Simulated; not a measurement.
Start from RbCl in the rock salt structure (space group Fm-3m, No. 225).

```xyz
2
Lattice="0.0000 3.3489 3.3489 3.3489 0.0000 3.3489 3.3489 3.3489 0.0000" Properties=species:S:1:pos:R:3 pbc="T T T"
Cl     0.0000     0.0000     0.0000
Rb     3.3489     3.3489     3.3489
```

Cartesian axes are those of the cell as printed.

Calculations: DFT with PBE, PAW potentials and a 420 eV plane-wave cutoff, spin-orbit coupling left out.

For the base:

The band gap is 4.84 eV and the valence-band top at Γ is 0.00, 0.00, 0.00 eV.

Perturbation: strain tensor (xx, yy, zz, yz, xz, xy) = (+0.62, −1.94, +1.08, +1.91, +0.37, −1.00) %, atoms relaxed at fixed cell.

**Question.** How does this affect the stress, band gap and valence-band top at Γ?

**Answer.** The stress (xx, yy, zz, yz, xz, xy; compression positive) comes out as (-0.14, 0.61, -0.24, -0.20, -0.03, 0.10) GPa; the band gap drops by 0.04 eV to 4.80 eV; the valence-band top at Γ (three highest levels, from the VBM) changes from 0.00, 0.00, 0.00 eV to 0.00, -0.05, -0.06 eV.

No phonon test of stability was made.
